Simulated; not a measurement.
Coverage and cell size: F on the 1x1 (100) surface of rock-salt TiC (cut with top plane C + Ti), one adsorbate a cell, in each cell the lowest of the starts that converged. Energies against ½ F2(g), without dispersion, zero-point or thermal terms; small cells hold the layer to their symmetry. A negative adsorption energy means that the adsorbate is more stable on the surface than in its reference.

Host crystal: rock-salt TiC, a metal or without a clear band gap (PBE).

Computed with PBE (plane waves to 420 eV, PAW).

```json
[
 {"area an adsorbate, end state": "9 Å², bonded to Ti", "atoms": "9", "E_ads (eV)": "-2.40", "height (Å)": "1.90", "Δ work function (eV)": "(withheld)", "rough cost": "around 4 core-minutes (rough)"},
 {"area an adsorbate, end state": "19 Å², bonded to Ti", "atoms": "17", "E_ads (eV)": "(withheld)", "height (Å)": "1.94", "Δ work function (eV)": "2.71", "rough cost": "roughly 18 core-minutes"},
 {"area an adsorbate, end state": "38 Å², bonded to Ti", "atoms": "33", "E_ads (eV)": "-2.83", "height (Å)": "1.99", "Δ work function (eV)": "1.68", "rough cost": "about 6 core-minutes (a rough figure)"}
]
```

Some entries are withheld; supply them.


- 9 Å², bonded to Ti, Δ work function (eV): 4.29
- 19 Å², bonded to Ti, E_ads (eV): -2.68
